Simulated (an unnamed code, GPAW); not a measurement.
A GPAW input for a self-consistent single point of LiBe (P2_1/m, 4 atoms in the cell) (DFT PBEsol, plane waves, GPAW PAW datasets PBEsol (made by gpaw-setup)):

```python
from ase import Atoms
from ase.units import GPa
from gpaw import GPAW, PW

atoms = Atoms(['Li', 'Li', 'Be', 'Be'],
              cell=[[2.295990, 0.000000, 0.000000],
                    [0.000000, 3.612770, 0.000000],
                    [-0.401744, 0.000000, 5.513523]],
              scaled_positions=[[0.736850, 0.250000, 0.154860],
                                [0.263150, 0.750000, 0.845140],
                                [0.756420, 0.250000, 0.576170],
                                [0.243580, 0.750000, 0.423830]],
              pbc=True)

calc = GPAW(mode=PW(850),
            xc='PBEsol',
            kpts=(11, 7, 5),
            occupations={'name': 'methfessel-paxton', 'width': 0.272, 'order': 0},
            nbands=-10,
            convergence={'forces': 0.001},
            symmetry={'symmorphic': False, 'tolerance': 0.0005},
            maxiter=150)

atoms.calc = calc

energy = atoms.get_potential_energy()
print('Energy (eV):', round(energy, 6))
forces = atoms.get_forces()
print('Forces (eV/Ang):')
print(forces.round(5))
stress = atoms.get_stress()
print('Stress (GPa, Voigt):', (stress / GPa).round(4))
```

Problem. Give the unnamed-code input for the same structure, mesh, smearing and functional.

Solution. This is the input that was run; spellings and numerical settings could be chosen otherwise.

Unnamed-code input:
```yaml
crystal:
  lattice:
    - [2.29599000, 0.00000000, 0.00000000]
    - [0.00000000, 3.61277000, 0.00000000]
    - [-0.40174400, 0.00000000, 5.51352300]
  atoms:
    - { symbol: Li, position: [0.73685000, 0.25000000, 0.15486000] }
    - { symbol: Li, position: [0.26315000, 0.75000000, 0.84514000] }
    - { symbol: Be, position: [0.75642000, 0.25000000, 0.57617000] }
    - { symbol: Be, position: [0.24358000, 0.75000000, 0.42383000] }
kpoints:
  mp_grid: { grid: [11, 7, 5] }
hamiltonian:
  xc: pbesol
  pseudopotentials: { paw: { folder: ./paw }, kind: paw }
scf:
  occupations: { method: gaussian, width: 0.272 }
output:
  forces: true
  eigenvalues: true
  stress: true
```

Basis settings and potentials, where a program has them, do not carry over. This input uses DFT, PBEsol, plane waves, PAW files made with PBE. Both were run: pressure -0.47 GPa in GPAW and -0.62 in the unnamed code; largest force 0.014 eV/Å in GPAW and 0.017 in the unnamed code. The unnamed code's pressure is the one without its finite-basis correction.

On the unnamed code: the starting cell comes from a database of computed structures (which also holds hypothetical and non-ambient phases and stackings), without a prior relaxation at this level.

On GPAW: the starting cell comes from a database of computed structures (which also holds hypothetical and non-ambient phases and stackings), without a prior relaxation at this level.
